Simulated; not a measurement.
The parent structure is CsPbCl3 in the cubic perovskite structure (space group Pm-3m, No. 221; a = 5.7357 Å). Axes: x, y, z lie along the cube axes.

Modification: uniaxial stress, 2 GPa tension along x, with the cell and atoms free to relax against it.

Levels (PAW, earlier PAW set): PBE (420 eV, scalar-relativistic without spin-orbit coupling); r2SCAN (500 eV, without spin-orbit coupling); HSE06 (420 eV, scalar-relativistic without spin-orbit coupling); PBE+SOC (420 eV, noncollinear with spin-orbit coupling).

One geometry, relaxed with PBE, under each level:

```csv
level,band gap,lowest conduction level above the VBM at special points,electron mass,hole mass,pressure
PBE,2.06 eV,A 2.06 eV; R 2.59 eV; M 2.81 eV; Z 3.03 eV,"0.14 mₑ along x, 0.93 mₑ across (at A)","0.34 mₑ along x, 0.21 mₑ across (at A)",-6.7 kbar
r2SCAN,2.44 eV,A 2.44 eV; R 2.97 eV; M 3.22 eV; Z 3.43 eV,–,–,-13.8 kbar
HSE06,2.80 eV,A 2.80 eV; R 3.34 eV; M 3.57 eV; Γ 4.59 eV,–,–,–
PBE+SOC,1.07 eV,A 1.07 eV; R 1.90 eV; M 1.85 eV; Z 2.69 eV,0.21 mₑ (at A),"0.28 mₑ along x, 0.17 mₑ across (at A)",-7.3 kbar
```

Single points use the geometry relaxed with PBE. Their cutoffs differ, which shifts pressures a little. HSE06 gaps are upper bounds (no full band path). Differences between runs with and without spin-orbit coupling are approximate. With Pb present, leaving out spin-orbit coupling can change the band edges. Load acts through the strain it causes; cell and atoms are relaxed under it. Effective masses come from finite differences of ±0.01 Å⁻¹. Beyond what the load breaks, stability against distortions was not tested. Many cubic perovskites are stable only at high temperature; tilts and polar distortions were not tested. This is not the structure that CsPbCl3 has at room temperature and ambient pressure. k-point labels follow each cell's own Brillouin zone.
